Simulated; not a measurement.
Band offsets of ZnSe less ZnS at a (110) junction, both in the zinc blende type on the lattice of ZnSe, plain interfaces, from a 8/10 superlattice relaxed at PBE. Every level ran on that geometry; hybrids on coarser meshes.

Methods: PBE (plane waves to 420 eV, PAW); r2SCAN (plane waves to 500 eV, PAW); HSE06 (plane waves to 420 eV, PAW); HSE06 with spin-orbit coupling (plane waves to 420 eV, PAW). Geometries and values that name no level are of the first. Values not marked SOC have no spin–orbit coupling; PBE gaps are too small against experiment. Its k-point mesh 6×4×1, Fermi–Dirac width 0.01 eV. HSE06 ran on meshes of its own (5×4×5, 4×3×1, 4×3×5, 4×3×4); its edges and gaps are taken over the mesh and over extra points off it, mostly where PBE has its edges.

```csv
level,valence offset (eV),conduction offset (eV),alignment
PBE,+0.28,+0.06,–
r2SCAN,+0.29,+0.12,type II
"HSE06 edges, PBE line-up",?,?,?
HSE06,?,?,–
HSE06+SOC,?,?,?
```

Task: What belongs in the gaps?

Result: 
- HSE06 edges, PBE line-up, valence offset (eV): +0.35
- HSE06 edges, PBE line-up, conduction offset (eV): +0.07
- HSE06 edges, PBE line-up, alignment: type II
- HSE06, valence offset (eV): +0.38
- HSE06, conduction offset (eV): +0.10
- HSE06+SOC, valence offset (eV): +0.51
- HSE06+SOC, conduction offset (eV): +0.11
- HSE06+SOC, alignment: type II

Against the last row, PBE's valence offset differs by -0.23 eV and its conduction offset by -0.05 eV (PBE less that row).
